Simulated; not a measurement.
**A computed series for Ti3Al: response to strain**

The parent structure is Ti3Al (space group P6_3/mmc, No. 194).

```yaml
crystal:
  lattice:
    - [5.75530, 0.00000, 0.00000]
    - [-2.87765, 4.98424, 0.00000]
    - [0.00000, 0.00000, 4.65460]
  atoms:
    - { symbol: Ti, position: [0.83025, 0.66050, 0.25000] }
    - { symbol: Ti, position: [0.16975, 0.83025, 0.75000] }
    - { symbol: Ti, position: [0.33950, 0.16975, 0.25000] }
    - { symbol: Ti, position: [0.16975, 0.33950, 0.75000] }
    - { symbol: Ti, position: [0.83025, 0.16975, 0.25000] }
    - { symbol: Ti, position: [0.66050, 0.83025, 0.75000] }
    - { symbol: Al, position: [0.33333, 0.66667, 0.25000] }
    - { symbol: Al, position: [0.66667, 0.33333, 0.75000] }
```

Cartesian axes are those of the cell as printed.

Strains are applied to the cell and any free atomic positions relax; under biaxial strain the out-of-plane vector relaxes too.

Levels (PAW, earlier PAW set): PBE (420 eV, spin-orbit coupling left out); r2SCAN (500 eV, spin-orbit coupling left out).

The base cell above is that of PBE; each level relaxes its own structures.

Notes on the quantities. pressure: mean of the normal stresses, compression positive.

| case | pressure, PBE | pressure, r2SCAN |
|---|---|---|
| biaxial strain −1.70 %, plane normal [001], relaxed out of plane | 2.9 GPa | 3.2 GPa |
| isotropic strain +1.40 % | -4.4 GPa | ___ |
| uniaxial strain ε_xx = −0.43 % | 0.5 GPa | ___ |

### Question
Some entries are withheld; estimate them.

### Answer

- isotropic strain +1.40 %, pressure, r2SCAN: -4.7 GPa
- uniaxial strain ε_xx = −0.43 %, pressure, r2SCAN: 0.5 GPa

The two levels differ by at most about 0.3 GPa. They put the cases in the same order.

Stability against distortions was not tested. The final runs are not spin-polarised.
